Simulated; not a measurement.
Diamond (C) stretched along [110], which lowers its symmetry to Imma, the program with PBE, rigid bands: Condition of this run: uniaxial stress along [110] of -77 GPa (compression positive) (the target of the relaxation). band gap 2.11 eV, N_c = 2.07e19 cm⁻³ and N_v = 5.75e18 cm⁻³ at 300 K, conductivity masses along x (a = (0.08, 1.85, 1.76) Å; b = (1.85, 0.08, 1.76) Å; c = (1.93, 1.93, 0.00) Å) of 0.321 mₑ (electrons) and 0.302 mₑ (holes). Take k_BT = 0.02585 eV.

Question: A film of it is 8 nm thick, with its normal along the direction named. Estimate the confinement energies in an infinite well.

Answer: ħ²π²/(2m t²) = 0.376 eV·nm²/(m/mₑ × t²) gives 18.3 meV for electrons and 19.5 meV for holes, so the gap would widen to about 2.15 eV. Finite barriers and nonparabolic bands lower this, and with several valleys or bands the heaviest mass along the normal sets the lowest level, not this average.

Question: Find the intrinsic carrier density and the intrinsic Fermi level.

Answer: n_i = √(N_c N_v) exp(−E_g/2k_BT) = 1.09e19 × exp(−40.81) = 2.1e1 cm⁻³. The level lies (k_BT/2) ln(N_v/N_c) = -17 meV from mid-gap (positive towards the conduction band). Each 0.1 eV added to the gap lowers n_i by a factor of 6.9.

Question: What built-in voltage has an abrupt junction with N_A = 1e16 and N_D = 1e17 cm⁻³, all dopants ionised?

Answer: V_bi = E_g/e − (k_BT/e) ln(N_c N_v/(N_A N_D)) = 2.11 − 0.02585 × 11.69 = 1.81 V. It follows the computed gap one for one.

Rigid, parabolic bands with the computed gap; masses take one relaxation time for all states. Spin-orbit coupling is left out. Geometry: cell and atoms relaxed with PBEsol.
